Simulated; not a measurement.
Take HfSiO$_{4}$ (space group I4_1/amd, No. 141; a = 6.5820 Å, c = 5.9714 Å) as the base.

Structures relaxed with Kohn–Sham DFT with the r2SCAN functional, run with PAW and 500 eV plane waves, without spin-orbit coupling.

Base:

Simulated powder pattern, Cu Kα, λ = 1.54184 Å (kinematic, ideal powder, no thermal factors, no anomalous dispersion; the 14 strongest lines at most, above 2 %, up to 2θ = 90°):

| 2θ (°) | I/Imax (%) | hkl |
|---|---|---|
| 20.08 | 89 | (101) |
| 27.10 | 100 | (200) |
| 33.95 | 34 | (211) |
| 35.73 | 74 | (112) |
| 38.69 | 22 | (220) |
| 43.97 | 24 | (301) |
| 47.74 | 18 | (103) |
| 52.41 | 22 | (321) |
| 53.68 | 61 | (312) |
| 55.87 | 16 | (400) |
| 63.18 | 14 | (420) |
| 68.11 | 18 | (332) |
| 69.09 | 13 | (204) |
| 81.18 | 14 | (512) |

After one change:

Simulated powder pattern, Cu Kα, λ = 1.54184 Å (kinematic, ideal powder, no thermal factors, no anomalous dispersion; the 18 strongest lines at most, above 2 %, up to 2θ = 90°):

```
2θ (°)  I/Imax (%)
------  ----------
20.15           89
27.23          100
34.11           35
35.86           75
38.89           22
44.18           24
47.89           18
52.67           22
53.92           61
55.96           11
56.17           16
60.29          8.9
63.51           14
68.45           18
69.34           13
74.10           11
76.00           11
81.62           14
```

Q: Name the change that was made.
A. P = 3 GPa
B. P = −2 GPa
C. P = 7.5 GPa
D. P = 0.7 GPa

A: A, P = 3 GPa. Its volume per atom is 10.65 Å³ against 10.78 Å³, and its space group is I4_1/amd (No. 141).

Relaxations keep the symmetry of their start, so a distortion to a lower symmetry or another phase is not found.
